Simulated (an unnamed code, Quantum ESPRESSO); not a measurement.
# Ti3O4 (Cmmm, 7 atoms in the cell) computed with different codes at matched settings

Self-consistent single point.

```xyz
7
Lattice="2.9827 -4.1587 0.0000 2.9827 4.1587 0.0000 0.0000 0.0000 3.0787" Properties=species:S:1:pos:R:3 pbc="T T T"
Ti     0.0000     0.0000     1.5393
Ti     1.4914    -2.0794     0.0000
Ti     1.4914     2.0794     0.0000
O      4.5636     0.0000     0.0000
O      1.4019     0.0000     0.0000
O      2.9827     2.0201     1.5393
O      2.9827    -2.0201     1.5393
```

Shared settings, as the unnamed code writes them: kpoints.mp_grid.grid = 5 5 8; scf.occupations.method = fermi_dirac; scf.occupations.width = 0.1 eV. Potentials and cutoffs stand in the table.

```
code                                                               model  pressure (GPa)  largest force (eV/Å)  cutoff
----------------  ------------------------------------------------------  --------------  --------------------  ------
Quantum ESPRESSO  PBEsol+U, GBRV 1.5 ultrasoft (PBESOL) pseudopotentials           -3.10                 1.060   50 Ry
unnamed                                PBEsol+U, PAW files made with PBE            3.40                 0.191  420 eV
```

Size of the force on each atom (eV/Å): Sizes of forces hide their directions.

```json
[
 {"code": "Quantum ESPRESSO", "Ti1": "0.000", "Ti2": "0.000", "Ti3": "0.000", "O4": "1.060", "O5": "1.060", "O6": "0.365", "O7": "0.365"},
 {"code": "unnamed code", "Ti1": "0.000", "Ti2": "0.000", "Ti3": "0.000", "O4": "0.167", "O5": "0.167", "O6": "0.191", "O7": "0.191"}
]
```

Hubbard term: ortho-atomic; U Ti-3d 8 eV.

In both runs spin polarisation is off, so a magnetic state, if there is one, cannot be reached. The U value is a test value, and with U on an open shell several self-consistent states can exist. The two programs may have ended in different ones, so the differences in pressure and force don't measure the accuracy of either code or its potentials.

The spread over the programs that give each value: pressure within about 6.5 GPa; largest force within 0.869 eV/Å.

The unnamed code's pressure is given at a fixed set of plane waves, as the other plane-wave codes print theirs; with its correction for the finite basis it is 3.81 GPa (the shift of 0.41 GPa shows how far the cutoff is from converged). The same U acts on different projectors in each program, which moves gaps, moments and pressures.

The starting cell comes from a database of computed structures (which also holds hypothetical and non-ambient phases and stackings), without a prior relaxation at this level. Its lattice was rescaled by a random factor within 2.5 % of one.

Left out of this page: SIESTA (stopped by limits of time or memory).

Keys are those of the unnamed code.
